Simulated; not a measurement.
```xyz
32
Lattice="3.1302 0.0000 0.0000 0.0000 5.0182 0.0000 0.0000 0.0000 21.7016" Properties=species:S:1:pos:R:3 pbc="T T T"
Si     0.0000    -0.0057    -0.0117
C      0.0000     1.8527     0.0436
Si     1.5651     2.4716     0.8877
C      1.5651     4.3663     0.8391
Si     1.5651    -0.0301     2.6459
C      1.5651     1.8633     2.6785
Si     0.0000     2.4748     3.5550
C      0.0000     4.3708     3.5292
Si     0.0000    -0.0311     5.3232
C      0.0000     1.8634     5.3439
Si     1.5651     2.4772     6.2257
C      1.5651     4.3723     6.2072
Si     1.5651    -0.0319     7.9976
C      1.5651     1.8632     8.0161
Si     0.0000     2.4780     8.9001
C      0.0000     4.3725     8.8794
Si     0.0000    -0.0343    10.6683
C      0.0000     1.8618    10.6941
Si     1.5651     2.4790    11.5774
C      1.5651     4.3724    11.5448
Si     1.5651    -0.0375    13.3356
C      1.5651     1.8572    13.3842
Si     0.0000     2.5034    14.2350
C      0.0000     4.3617    14.1797
Ga     0.0000     0.0287    16.0485
N      0.0000     1.9981    15.9646
Ga     1.5651     2.5821    16.9914
N      1.5651     4.5128    17.0913
Ga     1.5651     0.0731    18.9335
N      1.5651     2.0038    18.8336
Ga     0.0000     2.5378    19.8764
N      0.0000     4.5072    19.9603
```

The numbers are results of PBE (plane waves to 420 eV, PAW), not measurements. No spin–orbit coupling; PBE gaps are too small against experiment. Its k-point mesh 8×5×1, Fermi–Dirac width 0.01 eV.

Question: This cell holds two materials in layers. Name them, and give its gap.

Answer: A (10-10) superlattice of 6 layers of SiC and 2 of GaN (both in the wurtzite type), in-plane lattice that of AlN; the cell holds Si12C12Ga4N4 (SiC held in this type, which need not be the stable form).
* **strain of bulk SiC held on this lattice, in plane and along the normal**: +1.24 and -1.11 %, then -0.14 %
* **strain of bulk GaN held on this lattice, in plane and along the normal**: -2.73 and -4.30 %, then +2.30 %
* **PBE gap of the superlattice over the mesh and listed points off it**: 2.61 eV
